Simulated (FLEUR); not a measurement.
# How far to go with the basis cutoff: FePt (P4mm, 2 atoms in the cell)

```xyz
2
Lattice="2.7336 0.0000 0.0000 0.0000 2.7336 0.0000 0.0000 0.0000 3.7285" Properties=species:S:1:pos:R:3 pbc="T T T"
Fe     0.0000     0.0000     0.0500
Pt     1.3668     1.3668     1.8643
```
Moments meant for the start (each program seeds them in its own way; μB, in the order of the atoms Fe Pt): 3.0 0.0.

Method: PBE, all-electron FLAPW (FLEUR), scalar-relativistic valence.

Base settings: Kmax = 4.3 1/bohr; GmaxXC = 12.9 1/bohr; xcFunctional = pbe; jspins = 2; l_soc = F; mode = hist; fermiSmearingEnergy = 0.00367493 Htr; mesh (inpgen div1-3) = 4 4 3; inpgen gamma flag = true; Gmax = 12.9 1/bohr.

Moved along: Gmax, GmaxXC.

The second cell is the first with its lattice scaled by 0.98.

The mesh stays at the base's, so the ladder's end is converged at best in this setting alone.

Only quantities that move along the ladder and can be compared are tabulated.

Core times come from one kind of shared machine, to one figure; runs under 30 s give none.

The starting cell has typed, rounded lattice constants, without a prior relaxation at this level. Its lattice was rescaled by up to half a per cent. One atom was moved a little off its site on purpose. The magnetic order is the one reached from the typed start; others were not searched systematically. Values depend on the basis (sphere radii, cutoffs, local orbitals), which need not be converged.

Steps (Kmax): 2.54 1/bohr; 2.72 1/bohr; 2.88 1/bohr; 3.04 1/bohr; 3.19 1/bohr; 3.33 1/bohr; 3.6 1/bohr; 3.85 1/bohr; 4.08 1/bohr; 4.3 1/bohr; 4.71 1/bohr; 5 1/bohr; 5.69 1/bohr.

What is the state of the free energy at the end of the ladder?

Still drifting one way, by 2.6 meV/atom over the last two steps, so the last step is no safe reference.

What is the coarsest Kmax that holds the energy of the compressed cell less the first within 2 meV/atom of the last step, with all finer ones?

4.08 1/bohr, at about 0.3 of the last step's time; the step before is off by 2.3 meV/atom.

What is the coarsest Kmax that holds the net moment within 0.02 μB/atom of the last step, with all finer ones?

2.88 1/bohr, at about 0.2 of the last step's time; the step before is off by 0.039 μB/atom.

```tsv
Kmax	free energy less the last step's (meV/atom)	energy of the compressed cell less the first (meV/atom)	net moment (μB/atom)	core time / last (rough)
2.54 1/bohr	5837.78	-123.20	1.662	0.4
2.72 1/bohr	3110.31	-182.38	1.690	0.3
2.88 1/bohr	1488.27	153.00	1.641	0.2
3.04 1/bohr	831.49	86.21	1.634	0.3
3.19 1/bohr	458.25	30.96	1.643	0.3
3.33 1/bohr	268.78	46.23	1.646	0.3
3.6 1/bohr	97.27	42.31	1.649	0.2
3.85 1/bohr	39.07	44.82	1.651	0.3
4.08 1/bohr	16.25	47.73	1.651	0.3
4.3 1/bohr	7.87	48.01	1.651	0.5
4.71 1/bohr	2.64	47.63	1.651	0.5
5 1/bohr	1.28	47.54	1.651	0.4
5.69 1/bohr	0.00	47.17	1.651	1
```
